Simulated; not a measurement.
**Amorphous silicon (Si₇₂)**

It comes from a melt-quench run on a machine-learned potential (CHGNet), relaxed afterwards by DFT. The hot cell started wider than the set density and was brought back towards it in steps. It is the lowest in DFT energy of 2 quenches. It is a model cell: composition and starting density were chosen by hand, and all elements were melted together. No dispersion term was used. It was annealed in between by ab initio MD, 161 steps of 2.0 fs from 1045 K.

Methods: PBE, scalar-relativistic without spin-orbit coupling; r2SCAN, scalar-relativistic without spin-orbit coupling. Geometry, pressure, stress and energy are those of the PBE run. Its sampling: a 2×2×2 Γ-centred mesh; Fermi-Dirac width 0.05 eV; no spin polarisation. Other functionals are single points at the zone centre (r2SCAN at 500 eV), free to take moments where seeds were set. So small a spacing is near the smearing width and the bands' dispersion over the mesh, so it is a value of this cell and mesh.

```yaml
number_of_atoms_in_the_cell: 72
Density (held, not predicted): 2.34 g/cm³
volume_per_atom: 19.96 Å³
Pressure on a 2×2×2 Γ-centred mesh: 1.20 GPa
Largest force and stress component on that mesh (the relaxation ran on one k-point at (1/4, 1/4, 1/4)): 0.18 eV/Å and 2.0 GPa
Energy relative to silicon (lowest mix at this level among the phases computed, not always the ambient ones): 0.303 eV/atom
Gap on a 2×2×2 Γ-centred mesh (PBE): 0.10 eV
Gap at the zone centre (PBE): 0.16 eV
Gap at the zone centre (r2SCAN): 0.21 eV
```

Bonds are counted up to Si-Si 2.72 Å.

```json
{
 "Mean coordination of Si": "4.08 (1 with 3, 64 with 4, 7 with 5)",
 "Mean Si-Si bond": "2.388 Å (spread 0.073 Å, 147 counted)",
 "Bond angle at Si": "mean 107.8°, spread 17.6°"
}
```

Its density started from a set value of 2.34 g/cm³. The simulated quench (nominally 58 K/ps over its main leg) is rapid and tends to freeze in more defects than a deposited or slowly cooled glass has. One small periodic cell is one sample of the glass; other quenches scatter about these values. The volume was held where the preparation left it, at a PBE pressure of 1.2 GPa. Stress components on the final sampling reach 2.0 GPa. On a 2×2×2 Γ-centred mesh force components of up to 0.18 eV/Å stay, since the relaxation ran on one k-point at (1/4, 1/4, 1/4).
